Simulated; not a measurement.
For CsCl-type NaF (model structure), LDA (plane waves, PAW) gives:

- equilibrium lattice constant a: 2.738 Å
- formation enthalpy: -2.760 eV/atom

Q: What does r²SCAN (PAW) give for the same quantities?

A: 
- lattice constant a: 2.794 Å (increases by 2.0 %)
- formation enthalpy: -2.808 eV/atom (moves by -0.048 eV/atom)

Changes are worked out from the printed values. Formation enthalpies are static-lattice values against bcc Na and F₂ gas. A second code gives them about 0.08 eV per F atom lower, an offset comparable in size with the change between the two levels.

Unless a cell is named, each level is at its own relaxed cell (LDA 10.26, r²SCAN 10.90 Å³/atom).

The program's density-functional and Hartree–Fock values are scalar-relativistic unless marked +SOC, with PAW data made under PBE.

A model structure was made by putting elements into a prototype or built by hand; it is no filed structure, need not be a known phase, and can be a saddle point held by its symmetry.
